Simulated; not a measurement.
## ZrSe2 under a change: Se → Ge

The reference is ZrSe2 in the CdI2 type structure (space group P-3m1, No. 164; a = 3.735 Å, c = 6.032 Å; layered, stacked along the Cartesian z axis).

The change: full substitution Se → Ge; the structure is relaxed again.

The values are results of PBE-D3(BJ) (plane waves to 420 eV, PAW, no SOC), not measurements. Γ-centred 15×15×9 mesh, Fermi–Dirac width 0.05 eV, for the changed cell.

| quantity | base | changed | shift |
|---|---|---|---|
| volume per atom | 24.29 Å³ | 19.78 Å³ | -4.51 Å³ |
| density | 5.68 g/cm³ | 6.62 g/cm³ | +0.94 g/cm³ |
| lattice parameter a | 3.735 Å | 3.629 Å | -0.106 Å |
| c/a ratio | 1.615 | 1.434 | -0.181 |
| space group | P-3m1 (No. 164) | P-3m1 (No. 164) | – |
| shortest interatomic distance | 2.684 Å | 2.541 Å | -0.1438 Å |
| band gap | zero | zero | – |

Cost of the whole job for the changed cell (relaxation, final SCF and bands): very roughly 4 core-minutes.

No phonon test of stability was made. As relaxed here, ZrGe2 is a hypothetical phase, not in the database extracts checked. The final runs are not spin-polarised. ZrGe2 has a high density of states at the Fermi level and may be magnetic at this level. Gaps under 0.05 eV, about the width of the smearing, are given as zero. A zero or small gap of ZrSe2 can be the functional's error rather than a property of the material.

The program is a code for electronic structure.
